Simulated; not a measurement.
We consider CsCl-type CoAl, described by HSE06-D3(BJ) (PAW).

Run with plane-wave cutoff 460 eV, 10×10×10 k mesh, Fermi–Dirac smearing 0.05 eV, no spin polarisation, scalar-relativistic PAW data made under PBE.

Computed points:

```tsv
V (Å³/atom)	E − E_lowest (meV/atom)
10.111	20.46
10.377	4.91
10.525	0.93
10.643	0.00
10.909	4.41
11.175	16.97
11.299	25.35
```

Task: What bulk modulus B0 and pressure derivative B′ does a third-order Birch–Murnaghan fit give?

Result: V0 = 10.644 Å³/atom, B0 = 224 GPa, B′ = 4.3 (fit to the energies at full precision).

Measured, for comparison: bulk modulus 162 GPa, equilibrium volume per atom 11.71 Å³/atom (room temperature, no zero-point or thermal correction; as tabulated in Yamada et al. (2019), arXiv:1910.09660). Computed (rounded) less measured: bulk modulus +38 %, equilibrium volume per atom -9.1 %.

Note: the run has no spin polarisation, so it can have missed a magnetic state.

Computed values are for the static lattice.
